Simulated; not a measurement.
B on the Ti site in rock-salt TiN. Computed with PBE, PAW (plane waves to 420 eV).

The input as run:

Input:
```yaml
crystal:
  lattice:
    - [8.49380284, 0.0, 0.0]
    - [0.0, 8.49380284, 0.0]
    - [0.0, 0.0, 8.49380284]
  atoms:
    - { symbol: B, position: [0.0, 0.0, 0.0] }
    - { symbol: Ti, position: [0.0, 0.25, 0.25] }
    - { symbol: Ti, position: [0.25, 0.0, 0.25] }
    - { symbol: Ti, position: [0.25, 0.25, 0.0] }
    - { symbol: N, position: [0.0, 0.0, 0.25] }
    - { symbol: N, position: [0.0, 0.25, 0.0] }
    - { symbol: N, position: [0.25, 0.0, 0.0] }
    - { symbol: N, position: [0.25, 0.25, 0.25] }
    - { symbol: Ti, position: [0.0, 0.0, 0.5] }
    - { symbol: Ti, position: [0.0, 0.25, 0.75] }
    - { symbol: Ti, position: [0.25, 0.0, 0.75] }
    - { symbol: Ti, position: [0.25, 0.25, 0.5] }
    - { symbol: N, position: [0.0, 0.0, 0.75] }
    - { symbol: N, position: [0.0, 0.25, 0.5] }
    - { symbol: N, position: [0.25, 0.0, 0.5] }
    - { symbol: N, position: [0.25, 0.25, 0.75] }
    - { symbol: Ti, position: [0.0, 0.5, 0.0] }
    - { symbol: Ti, position: [0.0, 0.75, 0.25] }
    - { symbol: Ti, position: [0.25, 0.5, 0.25] }
    - { symbol: Ti, position: [0.25, 0.75, 0.0] }
    - { symbol: N, position: [0.0, 0.5, 0.25] }
    - { symbol: N, position: [0.0, 0.75, 0.0] }
    - { symbol: N, position: [0.25, 0.5, 0.0] }
    - { symbol: N, position: [0.25, 0.75, 0.25] }
    - { symbol: Ti, position: [0.0, 0.5, 0.5] }
    - { symbol: Ti, position: [0.0, 0.75, 0.75] }
    - { symbol: Ti, position: [0.25, 0.5, 0.75] }
    - { symbol: Ti, position: [0.25, 0.75, 0.5] }
    - { symbol: N, position: [0.0, 0.5, 0.75] }
    - { symbol: N, position: [0.0, 0.75, 0.5] }
    - { symbol: N, position: [0.25, 0.5, 0.5] }
    - { symbol: N, position: [0.25, 0.75, 0.75] }
    - { symbol: Ti, position: [0.5, 0.0, 0.0] }
    - { symbol: Ti, position: [0.5, 0.25, 0.25] }
    - { symbol: Ti, position: [0.75, 0.0, 0.25] }
    - { symbol: Ti, position: [0.75, 0.25, 0.0] }
    - { symbol: N, position: [0.5, 0.0, 0.25] }
    - { symbol: N, position: [0.5, 0.25, 0.0] }
    - { symbol: N, position: [0.75, 0.0, 0.0] }
    - { symbol: N, position: [0.75, 0.25, 0.25] }
    - { symbol: Ti, position: [0.5, 0.0, 0.5] }
    - { symbol: Ti, position: [0.5, 0.25, 0.75] }
    - { symbol: Ti, position: [0.75, 0.0, 0.75] }
    - { symbol: Ti, position: [0.75, 0.25, 0.5] }
    - { symbol: N, position: [0.5, 0.0, 0.75] }
    - { symbol: N, position: [0.5, 0.25, 0.5] }
    - { symbol: N, position: [0.75, 0.0, 0.5] }
    - { symbol: N, position: [0.75, 0.25, 0.75] }
    - { symbol: Ti, position: [0.5, 0.5, 0.0] }
    - { symbol: Ti, position: [0.5, 0.75, 0.25] }
    - { symbol: Ti, position: [0.75, 0.5, 0.25] }
    - { symbol: Ti, position: [0.75, 0.75, 0.0] }
    - { symbol: N, position: [0.5, 0.5, 0.25] }
    - { symbol: N, position: [0.5, 0.75, 0.0] }
    - { symbol: N, position: [0.75, 0.5, 0.0] }
    - { symbol: N, position: [0.75, 0.75, 0.25] }
    - { symbol: Ti, position: [0.5, 0.5, 0.5] }
    - { symbol: Ti, position: [0.5, 0.75, 0.75] }
    - { symbol: Ti, position: [0.75, 0.5, 0.75] }
    - { symbol: Ti, position: [0.75, 0.75, 0.5] }
    - { symbol: N, position: [0.5, 0.5, 0.75] }
    - { symbol: N, position: [0.5, 0.75, 0.5] }
    - { symbol: N, position: [0.75, 0.5, 0.5] }
    - { symbol: N, position: [0.75, 0.75, 0.75] }
  host:
    repeats: [2, 2, 2]
    atoms:
      - { symbol: Ti, position: [0.0, 0.0, 0.0] }
      - { symbol: Ti, position: [0.0, 0.5, 0.5] }
      - { symbol: Ti, position: [0.5, 0.0, 0.5] }
      - { symbol: Ti, position: [0.5, 0.5, 0.0] }
      - { symbol: N, position: [0.0, 0.0, 0.5] }
      - { symbol: N, position: [0.0, 0.5, 0.0] }
      - { symbol: N, position: [0.5, 0.0, 0.0] }
      - { symbol: N, position: [0.5, 0.5, 0.5] }
basis:
  ecutwfc: 420
  ecutrho_ratio: 4
  xc_grid: 2
kpoints:
  mp_grid: { grid: [4, 4, 4], shift: [0.5, 0.5, 0.5] }
hamiltonian:
  xc: pbe
  dispersion: none
  pseudopotentials: { kind: paw }
scf:
  n_extra_bands: 63
  occupations: { method: fermi_dirac, width: 0.05 }
relax:
  f_tol: 0.02
  max_steps: 90
checkpoint:
  write: qp0m0.run
  write_every: 1000
output:
  forces: true
```

Output (later SCF tables left out, long numbers rounded):

```
Relaxation: its limit of steps is 90 (relax.max_steps)
WARN dft: RAYON_NUM_THREADS=4 ignored (pool sized by the plan → 4); use --threads N
Pseudopotentials: kind: paw
Pseudopotential: B, paw, valence charge 3
Pseudopotential: Ti, paw, valence charge 12
Pseudopotential: N, paw, valence charge 5
Functional definition: PBE
Crystal: 64 atoms, lattice volume = 612.783 Å³
Basis set: ecut = 420 eV, 11981 PW (Γ), exchange–correlation on 120×120×120 points (8 copies of the dense FFT grid, shifted against one another)
Bands: 331, of which v1, the nominal top of the filled ones, is band 268 counted from 1 (267 counted from 0)
Symmetry: 48 space group operations
Space group: Pm-3m (ITA 221), of the structure as read, at distance tolerance 8.5e-5 Å
k-points: 4 of 64
Initial density: superposition of atomic densities (neutral atoms: chi_scale 0, normalization atom), corrected by the library's trained network
Initial wavefunctions: pseudopotential atomic-orbital guess
Eigensolver: davidson
Functional: x = pbe(κ = 0.804, μ = 0.219515), c = pbe(β = 0.066725)
SCF iter   1: F=—  HF=-90036.356517 eV  |F-HF|=—  |Δ(HF+E_count)|=         —  Δρ=4.79e-3  dr2=3.77e-1  ethr=1.77e-3  ⟨swp⟩=4.0  Hψ=4790  notcnv=0
all-band conjugate gradients solve this SCF's bands
preconditioner: auto → Kerker (q_TF=auto, 2.667 Å⁻¹)
SCF iter   2: F=—  HF=-90036.313974 eV  |F-HF|=—  |Δ(HF+E_count)|=   4.25e-2  Δρ=2.51e-3  dr2=1.21e-1  ethr=7.04e-5  ⟨swp⟩=2.0  Hψ=1744  notcnv=0  defer=17
SCF iter   3: F=—  HF=-90036.298805 eV  |F-HF|=—  |Δ(HF+E_count)|=   1.52e-2  Δρ=3.68e-4  dr2=9.94e-4  ethr=2.26e-5  ⟨swp⟩=2.0  Hψ=1729  notcnv=0  defer=17
SCF iter   4: F=—  HF=-90036.291200 eV  |F-HF|=—  |Δ(HF+E_count)|=   7.60e-3  Δρ=1.29e-4  dr2=3.36e-4  ethr=1.86e-7  ⟨swp⟩=2.0  Hψ=1881  notcnv=0  defer=21
SCF iter   5: F=—  HF=-90036.291146 eV  |F-HF|=—  |Δ(HF+E_count)|=   5.42e-5  Δρ=4.27e-5  dr2=2.17e-5  ethr=6.28e-8  ⟨swp⟩=2.0  Hψ=1712  notcnv=0  defer=25
SCF iter   6: F=-90036.291141 eV  HF=-90036.291142 eV  |F-HF|=7.48e-7  |Δ(HF+E_count)|=   4.35e-6  Δρ=1.28e-5  dr2=1.34e-6  ethr=1.87e-9  ⟨swp⟩=4.0  Hψ=3574  notcnv=0
SCF 1 converged in 6 iterations: F = -90036.291141 eV  dr2 = 1.34e-6
relax step   1: F+E_penalty+E_count = -90036.29114099 eV  Δ(F+E_penalty+E_count) = +0.000e0 eV  max|allowed force component| = 1.063e0 eV/Å  Δτ_max = 0.0000 Å  (6 SCF iters, dr2 threshold 1.00e-5 eV, accepted)
relax step   2: F+E_penalty+E_count = -90036.56765675 eV  Δ(F+E_penalty+E_count) = -2.765e-1 eV  max|allowed force component| = 8.382e-1 eV/Å  Δτ_max = 0.0460 Å  (6 SCF iters, dr2 threshold 7.06e-5 eV, accepted)
relax step   3: F+E_penalty+E_count = -90036.78521414 eV  Δ(F+E_penalty+E_count) = -2.176e-1 eV  max|allowed force component| = 6.189e-1 eV/Å  Δτ_max = 0.1814 Å  (6 SCF iters, dr2 threshold 4.39e-5 eV, accepted)
relax step   4: F+E_penalty+E_count = -90036.90851274 eV  Δ(F+E_penalty+E_count) = -1.233e-1 eV  max|allowed force component| = 4.884e-2 eV/Å  Δτ_max = 0.0614 Å  (6 SCF iters, dr2 threshold 1.00e-4 eV, accepted)
relax step   5: F+E_penalty+E_count = -90036.90851608 eV  Δ(F+E_penalty+E_count) = -3.339e-6 eV  max|allowed force component| = 4.866e-2 eV/Å  Δτ_max = 0.0000 Å  (6 SCF iters, accepted)
relax step   6: F+E_penalty+E_count = -90036.91397305 eV  Δ(F+E_penalty+E_count) = -5.457e-3 eV  max|allowed force component| = 7.810e-3 eV/Å  Δτ_max = 0.0057 Å  (7 SCF iters, accepted)
the relaxation is at rest under the 48 symmetry operations that the run kept from its start: a minimum is not shown …
SCF converged after 7 iterations
Free energy (F): -90036.913973 eV
Harris-Foulkes:  -90036.913973 eV  (|F-HF|=1.93e-8)
Internal energy: -90036.704584 eV  (E = F + TS)
E sigma→0 (E₀):  -90036.809279 eV
Entropy (-TS):   -0.209389 eV (-3.272 meV/atom)
Fermi energy:    16.678605 eV
--- Per-component energies (eV) ---
  E_band       = -2971.767873
  E_kinetic    = 12749.070542
  E_local      = -25216.686187  (includes V_loc(G=0)·N_el)
  E_nonlocal   = 1645.568678
  E_hartree    = 10031.885190
  E_xc         = -5038.090679
  E_vxc        = -6348.958517  (∫ρ·V_xc dr)
  E_paw        = -36596.514241  (= ΣΔE_a)
  E_vpaw       = -5864.535000  (= ΣTr[D̂ρ^β])
  E_aug_tail   = 0.006685  (compensation charges beyond the density's cutoff)
  E_ewald      = -47611.944572
  E_smearing   = -0.209389  (= −TS)
  E_closure    = -0.000000  (closes the sum)
  Σ components = -90036.913973   (vs F -90036.913973, Δ=0.00e0)
  [band-id]    e_kinetic+e_local+e_nonlocal+2·e_hartree+e_vxc+e_vpaw+e_augmentation_tail = -2971.763419   (vs E_band -2971.767873, Δ=4.45e-3)
--- Forces (eV/Å), atoms counted from 1 ---
  atom   1  B      0.00000000     0.00000000     0.00000000
  atom   2  Ti     0.00000000    -0.00780968    -0.00780968
  atom   3  Ti    -0.00780968     0.00000000    -0.00780968
  atom   4  Ti    -0.00780968    -0.00780968     0.00000000
  atom   5  N      0.00000000     0.00000000     0.00212294
  atom   6  N      0.00000000     0.00212294     0.00000000
  atom   7  N      0.00212294     0.00000000     0.00000000
  atom   8  N      0.00128051     0.00128051     0.00128051
  atom   9  Ti     0.00000000     0.00000000     0.00000000
  atom  10  Ti     0.00000000    -0.00780968     0.00780968
  atom  11  Ti    -0.00780968     0.00000000     0.00780968
  atom  12  Ti     0.00442105     0.00442105     0.00000000
  atom  13  N      0.00000000     0.00000000    -0.00212294
  atom  14  N      0.00000000     0.00244604     0.00000000
  atom  15  N      0.00244604    -0.00000000     0.00000000
  atom  16  N      0.00128051     0.00128051    -0.00128051
  atom  17  Ti     0.00000000     0.00000000     0.00000000
  atom  18  Ti    -0.00000000     0.00780968    -0.00780968
  atom  19  Ti     0.00442105     0.00000000     0.00442105
  atom  20  Ti    -0.00780968     0.00780968     0.00000000
  atom  21  N     -0.00000000     0.00000000     0.00244604
  atom  22  N     -0.00000000    -0.00212294     0.00000000
  atom  23  N      0.00244604     0.00000000     0.00000000
  atom  24  N      0.00128051    -0.00128051     0.00128051
  atom  25  Ti     0.00000000    -0.00000000     0.00000000
  atom  26  Ti    -0.00000000     0.00780968     0.00780968
  atom  27  Ti     0.00442105     0.00000000    -0.00442105
  atom  28  Ti     0.00442105    -0.00442105     0.00000000
  atom  29  N      0.00000000     0.00000000    -0.00244604
  atom  30  N     -0.00000000    -0.00244604     0.00000000
  atom  31  N      0.00097229     0.00000000    -0.00000000
  atom  32  N      0.00128051    -0.00128051    -0.00128051
  atom  33  Ti     0.00000000    -0.00000000     0.00000000
  atom  34  Ti     0.00000000     0.00442105     0.00442105
  atom  35  Ti     0.00780968    -0.00000000    -0.00780968
  atom  36  Ti     0.00780968    -0.00780968     0.00000000
  atom  37  N      0.00000000     0.00000000     0.00244604
  atom  38  N     -0.00000000     0.00244604     0.00000000
  atom  39  N     -0.00212294    -0.00000000     0.00000000
  atom  40  N     -0.00128051     0.00128051     0.00128051
  atom  41  Ti     0.00000000    -0.00000000     0.00000000
  atom  42  Ti    -0.00000000     0.00442105    -0.00442105
  atom  43  Ti     0.00780968    -0.00000000     0.00780968
  atom  44  Ti    -0.00442105     0.00442105     0.00000000
  atom  45  N     -0.00000000     0.00000000    -0.00244604
  atom  46  N     -0.00000000     0.00097229     0.00000000
  atom  47  N     -0.00244604     0.00000000     0.00000000
  atom  48  N     -0.00128051     0.00128051    -0.00128051
  atom  49  Ti     0.00000000    -0.00000000     0.00000000
  atom  50  Ti    -0.00000000    -0.00442105     0.00442105
  atom  51  Ti    -0.00442105    -0.00000000     0.00442105
  atom  52  Ti     0.00780968     0.00780968     0.00000000
  atom  53  N     -0.00000000     0.00000000     0.00097229
  atom  54  N      0.00000000    -0.00244604     0.00000000
  atom  55  N     -0.00244604    -0.00000000     0.00000000
  atom  56  N     -0.00128051    -0.00128051     0.00128051
  atom  57  Ti     0.00000000    -0.00000000     0.00000000
  atom  58  Ti    -0.00000000    -0.00442105    -0.00442105
  atom  59  Ti    -0.00442105     0.00000000    -0.00442105
  atom  60  Ti    -0.00442105    -0.00442105     0.00000000
  atom  61  N      0.00000000     0.00000000    -0.00097229
  atom  62  N      0.00000000    -0.00097229     0.00000000
  atom  63  N     -0.00097229    -0.00000000     0.00000000
  atom  64  N     -0.00128051    -0.00128051    -0.00128051
  max |Σ_I F_I| component: 1.34e-17 eV/Å
--- Band table ---
  band table: none
--- Relaxed structure (6 steps of the walk, 6 accepted, 0 SCFs on fresh bases) ---
  F+E_penalty+E_count = -90036.91397305 eV   max|allowed force component| = 7.810e-3 eV/Å
  atoms:
    - { symbol: B, position: [-8.57623e-20, 3.7895e-20, 1.10494e-19] }
    - { symbol: Ti, position: [-8.57623e-20, 0.249187, 0.249187] }
    - { symbol: Ti, position: [0.249187, 3.7895e-20, 0.249187] }
    - { symbol: Ti, position: [0.249187, 0.249187, 1.10494e-19] }
    - { symbol: N, position: [-8.57623e-20, 3.7895e-20, 0.230315] }
    - { symbol: N, position: [-8.57623e-20, 0.230315, 1.10494e-19] }
    - { symbol: N, position: [0.230315, 3.7895e-20, 1.10494e-19] }
    - { symbol: N, position: [0.250154, 0.250154, 0.250154] }
    - { symbol: Ti, position: [-8.57623e-20, 3.7895e-20, 0.5] }
    - { symbol: Ti, position: [-8.57623e-20, 0.249187, 0.750813] }
    - { symbol: Ti, position: [0.249187, 3.7895e-20, 0.750813] }
    - { symbol: Ti, position: [0.248371, 0.248371, 0.5] }
    - { symbol: N, position: [-8.57623e-20, 3.7895e-20, 0.769685] }
    - { symbol: N, position: [-8.57623e-20, 0.248646, 0.5] }
    - { symbol: N, position: [0.248646, 3.7895e-20, 0.5] }
    - { symbol: N, position: [0.250154, 0.250154, 0.749846] }
    - { symbol: Ti, position: [-8.57623e-20, 0.5, 1.10494e-19] }
    - { symbol: Ti, position: [-8.57623e-20, 0.750813, 0.249187] }
    - { symbol: Ti, position: [0.248371, 0.5, 0.248371] }
    - { symbol: Ti, position: [0.249187, 0.750813, 1.10494e-19] }
    - { symbol: N, position: [-8.57623e-20, 0.5, 0.248646] }
    - { symbol: N, position: [-8.57623e-20, 0.769685, 1.10494e-19] }
    - { symbol: N, position: [0.248646, 0.5, 1.10494e-19] }
    - { symbol: N, position: [0.250154, 0.749846, 0.250154] }
    - { symbol: Ti, position: [-8.57623e-20, 0.5, 0.5] }
    - { symbol: Ti, position: [-8.57623e-20, 0.750813, 0.750813] }
    - { symbol: Ti, position: [0.248371, 0.5, 0.751629] }
    - { symbol: Ti, position: [0.248371, 0.751629, 0.5] }
    - { symbol: N, position: [-8.57623e-20, 0.5, 0.751354] }
    - { symbol: N, position: [-8.57623e-20, 0.751354, 0.5] }
    - { symbol: N, position: [0.249647, 0.5, 0.5] }
    - { symbol: N, position: [0.250154, 0.749846, 0.749846] }
    - { symbol: Ti, position: [0.5, 3.7895e-20, 1.10494e-19] }
    - { symbol: Ti, position: [0.5, 0.248371, 0.248371] }
    - { symbol: Ti, position: [0.750813, 3.7895e-20, 0.249187] }
    - { symbol: Ti, position: [0.750813, 0.249187, 1.10494e-19] }
    - { symbol: N, position: [0.5, 3.7895e-20, 0.248646] }
    - { symbol: N, position: [0.5, 0.248646, 1.10494e-19] }
    - { symbol: N, position: [0.769685, 3.7895e-20, 1.10494e-19] }
    - { symbol: N, position: [0.749846, 0.250154, 0.250154] }
    - { symbol: Ti, position: [0.5, 3.7895e-20, 0.5] }
    - { symbol: Ti, position: [0.5, 0.248371, 0.751629] }
    - { symbol: Ti, position: [0.750813, 3.7895e-20, 0.750813] }
    - { symbol: Ti, position: [0.751629, 0.248371, 0.5] }
    - { symbol: N, position: [0.5, 3.7895e-20, 0.751354] }
    - { symbol: N, position: [0.5, 0.249647, 0.5] }
    - { symbol: N, position: [0.751354, 3.7895e-20, 0.5] }
    - { symbol: N, position: [0.749846, 0.250154, 0.749846] }
    - { symbol: Ti, position: [0.5, 0.5, 1.10494e-19] }
    - { symbol: Ti, position: [0.5, 0.751629, 0.248371] }
    - { symbol: Ti, position: [0.751629, 0.5, 0.248371] }
    - { symbol: Ti, position: [0.750813, 0.750813, 1.10494e-19] }
    - { symbol: N, position: [0.5, 0.5, 0.249647] }
    - { symbol: N, position: [0.5, 0.751354, 1.10494e-19] }
    - { symbol: N, position: [0.751354, 0.5, 1.10494e-19] }
    - { symbol: N, position: [0.749846, 0.749846, 0.250154] }
    - { symbol: Ti, position: [0.5, 0.5, 0.5] }
    - { symbol: Ti, position: [0.5, 0.751629, 0.751629] }
    - { symbol: Ti, position: [0.751629, 0.5, 0.751629] }
    - { symbol: Ti, position: [0.751629, 0.751629, 0.5] }
    - { symbol: N, position: [0.5, 0.5, 0.750353] }
    - { symbol: N, position: [0.5, 0.750353, 0.5] }
    - { symbol: N, position: [0.750353, 0.5, 0.5] }
    - { symbol: N, position: [0.749846, 0.749846, 0.749846] }
```
